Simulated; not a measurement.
Abridged output:

```
Pseudopotential: S, paw, valence charge 6
Pseudopotential: Mo, paw, valence charge 14
Crystal: 6 atoms, lattice volume = 104.517 Å³
Basis set: ecut = 420 eV, 2033 PW (Γ), exchange–correlation on 48×48×162 points (8 copies of the dense FFT grid, shifted against one another)
Bands: 32, of which v1, the nominal top of the filled ones, is band 26 counted from 1 (25 counted from 0)
Symmetry: 24 space group operations
k-points: 38 of 432
Functional: x = pbe(κ = 0.804, μ = 0.2195149727645171), c = pbe(β = 0.06672455060314922)
SCF iter   1: F=—  HF=-13528.049194 eV  |F-HF|=—  |Δ(HF+E_count)|=         —  Δρ=5.53e-3  dr2=8.46e-3  ethr=1.77e-3  ⟨swp⟩=6.7  Hψ=5319  notcnv=0
SCF iter   2: F=—  HF=-13528.056864 eV  |F-HF|=—  |Δ(HF+E_count)|=   7.67e-3  Δρ=3.16e-3  dr2=2.64e-3  ethr=1.63e-5  ⟨swp⟩=2.1  Hψ=2224  notcnv=0
SCF 1 converged in 8 iterations: F = -13528.061311 eV  dr2 = 3.68e-11
SCF converged after 8 iterations
Free energy (F): -13528.061311 eV
Internal energy: -13528.061307 eV  (E = F + TS)
E sigma→0 (E₀):  -13528.061309 eV
Entropy (-TS):   -0.000004 eV (-0.001 meV/atom)
Fermi energy:    11.782283 eV
  E_disp       = -2.609149  (pairwise vdW)
--- Forces (eV/Å), atoms counted from 1 ---
  atom   1  S      0.00000000    -0.00000000     0.00046684
  atom   2  Mo     0.00000000     0.00000000     0.00000000
  atom   3  S     -0.00000000    -0.00000000    -0.00046684
  atom   4  S     -0.00000000     0.00000000     0.00046684
  atom   5  Mo    -0.00000000     0.00000000     0.00000000
  atom   6  S     -0.00000000     0.00000000    -0.00046684
--- Stress (GPa, compression-positive) ---
       -0.000714       0.000000       0.000000
        0.000000      -0.000714       0.000000
        0.000000       0.000000      -0.001805
  P = ⅓ Tr σ = -0.0011 GPa (-0.011 kbar)
```

### Question
What was computed, and what are the main results?

### Answer
MoS2, 6 atoms in the cell, with PBE-D3(BJ)/PAW, no spin-orbit coupling. The last SCF converged to F = -13528.061311 eV, or -2254.6769 eV per atom, at a pressure of 0.00 GPa. The total energy compares only with runs of the same code, potentials and settings.

No phonon test of stability was made. The cell was made from MoS2 in the 3R-MoS2 type structure (space group R3m, No. 160; layered, stacked along the Cartesian z axis) by this change: the layers are restacked (two layers a cell, second turned by 180° and not shifted, start P6_3/mmc; a/√3 is a third of the long diagonal of a hexagonal layer's cell, and shifts in brackets are in units of the in-plane vectors) and relaxed. Mo lies directly above Mo in the next layer, so this is a hypothetical stacking and not natural 2H-MoS2, which has the same space group but Mo above S.
